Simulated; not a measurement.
Given:

```yaml
crystal:
  lattice:
    - [0.00000, 2.73038, 2.73038]
    - [2.73038, 0.00000, 2.73038]
    - [2.73038, 2.73038, 0.00000]
  atoms:
    - { symbol: P, position: [0.25000, 0.25000, 0.25000] }
    - { symbol: Al, position: [0.00000, 0.00000, 0.00000] }
```

A single point on AlP with a change (pressure 0.9 GPa), its geometry relaxed with r2SCAN.

Level of theory: plane-wave PAW DFT at the HSE06 level (unnamed code 420 eV), noncollinear with spin-orbit coupling. Γ-centred 8×8×8 mesh, Fermi–Dirac width 0.01 eV.

Predict the valence-band top at Γ and band gap.

Valence-band top at Γ (three highest Kramers pairs, from the VBM): 0.00, 0.00, -0.07 eV
Band gap: 2.24 eV

Single points use the geometry relaxed with r2SCAN. The hybrid gap comes from the SCF mesh plus the semilocal run's edge points and a few special points and is an upper bound. Load acts through the strain it causes; cell and atoms are relaxed under it. No phonon test of stability was made. The cell was made from AlP in the zinc blende structure (space group F-43m, No. 216) by this change: pressure 0.9 GPa.
